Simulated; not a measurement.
Start from GaP in the zinc blende structure (space group F-43m, No. 216; a = 5.438 Å).

The other end (x = 1) is InP in the zinc blende structure (space group F-43m, No. 216): 25.39 Å³/atom, gap 0.57 eV.

Method: PBEsol (plane waves to 420 eV, PAW, spin-orbit coupling left out).

Base values:

Valence-band top at Γ: 0.00, 0.00, 0.00 eV

Now apply this change: In replaces 50.0 % of the Ga, ordered in a cell of 8 atoms (starting symmetry Cm) and fully relaxed.

Starting cell:

```xyz
8
Lattice="0.0000 -2.8334 -2.8334 -2.8334 -2.8334 5.6668 -5.6668 2.8334 -2.8334" Properties=species:S:1:pos:R:3 pbc="T T T"
P     -4.2501    -1.4167     1.4167
P     -7.0836    -1.4167    -1.4167
P     -4.2501     1.4167    -1.4167
P     -1.4167    -1.4167    -1.4167
Ga     0.0000     0.0000     0.0000
In    -2.8334     0.0000    -2.8334
Ga    -2.8334    -2.8334     0.0000
In    -5.6668     0.0000     0.0000
```

Question: Estimate the effect on the valence-band top at Γ.

Answer: The valence-band top at Γ (three highest levels, from the VBM) changes from 0.00, 0.00, 0.00 eV to 0.00, -0.09, -0.12 eV.

Question: How does this affect the mixing energy?

Answer: The mixing energy amounts to +17 meV/atom.

Question: How does this affect the mean first-shell distances?

Answer: The mean first-shell distances is Ga–P 2.374 Å (end compound 2.355 Å), In–P 2.529 Å (end compound 2.545 Å).

These are small ordered cells, not random alloys; other orderings at the same x differ. Whether these cells are dynamically stable was not tested.

The program is a quantum-chemistry and plane-wave code.
